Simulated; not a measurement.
Data:

Host crystal: wurtzite AlN, with a band gap (PBE, scalar-relativistic without spin-orbit coupling).

End structure of NH2 on the 1x1 (10-10) surface of wurtzite AlN (cut with top plane Al + N), one in a 2x1 cell, started at the site 'top Al':

```
CELL_PARAMETERS angstrom
      6.26051     0.00000     0.00000
      0.00000     5.01816     0.00000
      0.00000     0.00000    28.50000
ATOMIC_POSITIONS crystal
  Al 0.25000 0.02241 0.35083
  Al 0.75000 0.02241 0.35083
  N  0.25000 0.37314 0.34316
  N  0.75000 0.37314 0.34316
  Al 0.00000 0.48987 0.37024
  Al 0.50000 0.48987 0.37024
  N  0.00000 0.87145 0.37292
  N  0.50000 0.87145 0.37292
  Al 0.00000 0.99850 0.43815
  Al 0.50000 0.99850 0.43815
  N  0.00000 0.37756 0.43675
  N  0.50000 0.37756 0.43675
  Al 0.25000 0.49439 0.46754
  Al 0.75000 0.49439 0.46754
  N  0.25000 0.87668 0.46832
  N  0.75000 0.87668 0.46832
  Al 0.25000 0.99565 0.53222
  Al 0.75000 0.99616 0.53219
  N  0.25000 0.37671 0.53142
  N  0.75000 0.37807 0.53180
  Al 0.00225 0.49731 0.56249
  Al 0.49775 0.49731 0.56249
  N  0.00032 0.87761 0.56319
  N  0.49968 0.87761 0.56319
  Al 0.99474 0.99411 0.62845
  Al 0.50526 0.99411 0.62845
  N  0.00079 0.37374 0.62672
  N  0.49921 0.37374 0.62672
  Al 0.25000 0.48686 0.65938
  Al 0.75000 0.52270 0.64785
  N  0.25000 0.85994 0.65274
  N  0.75000 0.87394 0.65746
  N  0.25000 0.30830 0.71634
  H  0.38184 0.23919 0.73330
  H  0.11816 0.23919 0.73330
```

Model: 35-atom slab, 8.9 Å thick at the start under the adsorbate (thin: gaps and levels are the slab's own), 3x4x1 mesh, Fermi-Dirac 0.01 eV, dipole correction, 16 atoms held, the rest relaxed; held to the start's symmetry, so lower structures may exist; spin-polarised, ending with about 1.0 μB a cell; orders that need a larger cell were not tried, no spin-orbit, no U, no dispersion correction. At the end it is bonded to Al. In PBE it is, or lies within 0.03 eV of, the lowest of the starts that converged.

A negative adsorption energy means that the adsorbate is more stable on the surface than in its reference.

Question: Predict the change of the step from the bottom to the top vacuum level, against the clean slab from PBE run with an electronic-structure code.

Answer: -0.59 eV

Question: Estimate the adsorption energy against NH3(g) − ½ H2(g) that PBE returns for this input.

Answer: 0.27 eV
